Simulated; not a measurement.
The reference is InSb in the zinc blende structure (space group F-43m, No. 216; a = 6.520 Å). Axes: x, y, z lie along the cube axes.

Structures relaxed with PBEsol, no spin-orbit coupling, earlier PAW set.

Base:

Simulated powder pattern, Cu Kα1, λ = 1.54056 Å (kinematic, ideal powder, no thermal factors, no anomalous dispersion; the 14 strongest lines at most, above 2 %, up to 2θ = 90°):

| 2θ (°) | I/Imax (%) | hkl |
|---|---|---|
| 23.62 | 100 | (111) |
| 39.04 | 80 | (220) |
| 46.14 | 49 | (311) |
| 56.40 | 13 | (400) |
| 61.99 | 20 | (331) |
| 70.73 | 27 | (422) |
| 75.74 | 15 | (511) |
| 83.88 | 8.4 | (440) |
| 88.69 | 15 | (531) |

It is then changed as follows: strain tensor (xx, yy, zz, yz, xz, xy) = (+0.06, +1.76, +0.48, +1.89, +0.28, +0.30) %; the atoms relax in the strained cell.

Q: How do the reflections move or split?

A: 
Simulated powder pattern, Cu Kα1, λ = 1.54056 Å (kinematic, ideal powder, no thermal factors, no anomalous dispersion; the 14 strongest lines at most, above 2 %, up to 2θ = 90°):

```tsv
2θ (°)	d (Å)	I/Imax (%)	hkl
23.06	3.854	49	(1 -1 1)
23.24	3.824	49	(1 1 -1)
23.74	3.745	100	(-1 1 1)
37.86	2.374	28	(0 2 -2)
38.58	2.332	27	(202)
38.81	2.318	26	(2 0 -2)
38.84	2.317	26	(2 -2 0)
39.06	2.304	26	(220)
39.36	2.287	25	(022)
44.85	2.019	9.2	(1 -1 3)
45.30	2.000	8.9	(1 -3 1)
45.71	1.983	9.2	(3 -1 1)
46.19	1.964	14	(311)
55.38	1.658	9.2	(004)
```

The indices in the strained pattern refer to the conventional cell with its axes turned by a quarter turn about x: a line listed as (h k l) is (h l −k) on the base's cube axes, in which the strain is given; one index is shown for lines that coincide. The space group is now P1 (No. 1).

Whether these cells are dynamically stable was not tested. The final runs are not spin-polarised.
